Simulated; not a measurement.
A periodic model of amorphous C$_{100}$:

```xyz
100
Lattice="9.9833 0.3125 -0.0070 0.3125 9.5165 -0.2946 -0.0070 -0.2946 9.6943" Properties=species:S:1:pos:R:3 pbc="T T T"
C      7.0738     6.7666     7.9339
C      9.4917     5.4377     2.7399
C      4.5452     3.0348     8.6540
C      3.6575     7.5014     0.2394
C      1.7614     0.6980     5.2515
C      5.5520     6.5812     5.9636
C      2.3284     6.0872     3.5332
C      4.6010     6.9303     3.8813
C      3.5784     9.1474     6.4381
C      2.3178     2.1873     2.5093
C      9.6103     1.1068     3.4117
C      5.9658     5.2785     6.0439
C      6.1910     1.6858     6.3426
C      5.8247     3.3364     4.6012
C      2.8049     1.5833     4.8903
C      8.7872     5.7270     6.3654
C      9.1558     7.8932     8.5784
C      5.2651     2.3170     5.4549
C      1.8553     5.1542     5.6024
C      7.4641     8.1355     0.4400
C      5.0272     1.9917     9.6172
C      5.6075     7.1117     8.2137
C      9.4548     1.8908     8.0031
C      5.8661     1.0794     8.6423
C      8.0965     7.0840     6.5972
C      7.2744     1.2099     8.8349
C      6.7060     4.1638     0.6620
C      9.3478     9.1369     3.5774
C      7.2421     2.1284     2.9247
C      8.9703     5.3437     0.5278
C      1.3334     2.0665     0.1658
C      1.2668     1.7936     1.6000
C      0.1012     2.3212     6.9737
C      9.2671     1.4895     0.6959
C      5.9688     2.7297     3.3224
C      3.1886     2.8866     8.2638
C      2.3140     6.5447     2.1939
C      5.9122     2.8023     1.0608
C      5.0174     2.7275     2.2944
C      6.5044     4.5018     4.9050
C      9.9256     5.6305     4.0632
C      7.8665     1.5205     0.4814
C      5.4385     0.9108     7.2889
C      8.6588     8.3816     1.1860
C      5.4068     4.0134     8.2339
C      2.2405     9.2636     5.9253
C      7.8048     4.7673     1.3517
C      3.6661     2.3462     1.9235
C     10.0601     8.4708     6.2425
C      5.0788     7.6960    -0.1597
C     10.0166     1.4932     1.9417
C      1.1353     7.3911     0.2658
C      3.2444     5.3593     5.5236
C      2.5962     2.0714     9.3371
C      9.3458     5.0667     7.4602
C      0.3752     3.7133     7.1278
C      4.0554     1.5850     5.5171
C      5.8995     7.9670     2.1708
C      1.1732     6.4031     1.3276
C      7.3687     5.3850     8.5172
C      8.2823     1.7762     3.8321
C      4.6308     7.4202     2.5559
C      1.9872     2.1225     3.8392
C     10.0252     1.7490     9.3005
C      6.4989     4.4099     9.0564
C      7.8248     7.5893     8.8591
C      8.4127     8.5848     2.5827
C      7.5730     1.8082     6.4315
C      1.5669     4.1822     6.5980
C      2.7960     3.7461     7.1927
C      8.4445     2.0425     5.2881
C      8.1269     1.4729     7.7176
C      7.0634     8.2083     3.0132
C      6.8926     7.8681     4.3777
C      7.0800     1.9556     1.5114
C      3.5188     6.1216     4.3259
C      2.3425     7.7435     7.7555
C      5.6801     7.2410     4.7137
C      9.7819     2.2744     5.5623
C      1.2655     5.5570     4.3873
C      3.6267     7.9419     7.1529
C      1.3974     8.4046     6.6582
C      7.7093     4.9269     4.1516
C      4.2076     0.6267     6.5991
C      4.8447     7.1663     7.1184
C      5.1187     4.5794     6.9979
C      9.2501     7.8299     7.1964
C      3.6919     2.0886     0.5490
C      7.9903     7.8840     5.2693
C      3.5280     7.1985     1.6527
C      8.7604     5.2189     8.8345
C      9.2084     8.6000     4.9606
C      6.0956     7.9954     0.7999
C      3.8094     4.5441     6.5631
C      8.1661     4.9040     2.7413
C      8.8368     5.3486     4.9397
C      2.3470     7.3063     9.1373
C      0.6881     1.4280     4.4362
C      9.8214     8.3053     0.1557
C     10.0140     5.8129     1.4836
```

These are PBE-D3(BJ), scalar-relativistic without spin-orbit coupling (plane waves to 420 eV, PAW) values and carry that method's errors.

The cell was made by melting and quenching with the CHGNet potential and then relaxed with DFT. The hot cell started wider than the set density and was brought back towards it in steps. It is the lowest in DFT energy of 2 quenches. It is a model cell: composition and starting density were chosen by hand, and all elements were melted together. The geometry includes D3(BJ) dispersion. A short ab initio anneal came between quench and relaxation. Its density started from a set value of 3.24 and ended at 2.17 g/cm³. Cooling (nominally 410 K/ps over its main leg) ran many orders faster than in experiment, which tends to leave more defects and strain. A cell of this size samples the disorder only roughly. Volume and shape were free in the relaxation. On a 2×2×2 Γ-centred mesh force components of up to 0.25 eV/Å stay, since the relaxation ran on one k-point at (1/4, 1/4, 1/4).

Neighbours within C-C 1.78 Å count as bonded.

Task: Give the coordination numbers, mean bond lengths and angles.

Result: 
```yaml
Mean coordination of C: 3.06 (94 with 3, 6 with 4)
Mean C-C bond: 1.451 Å (spread 0.059 Å, 153 counted)
Bond angle at C: mean 118.3°, spread 11.1°
```

Task: Which atoms depart from the most common coordination of their element?

Result: C1 has 4 (C66 1.45 Å, C60 1.53 Å, C22 1.53 Å, C25 1.71 Å); C11 has 4 (C61 1.55 Å, C51 1.57 Å, C98 1.60 Å, C28 1.66 Å); C21 has 4 (C88 1.49 Å, C3 1.50 Å, C38 1.53 Å, C24 1.58 Å); C25 has 4 (C87 1.50 Å, C16 1.54 Å, C89 1.55 Å, C1 1.71 Å); C38 has 4 (C75 1.51 Å, C39 1.53 Å, C21 1.53 Å, C27 1.63 Å); C98 has 4 (C5 1.53 Å, C79 1.54 Å, C63 1.59 Å, C11 1.60 Å).
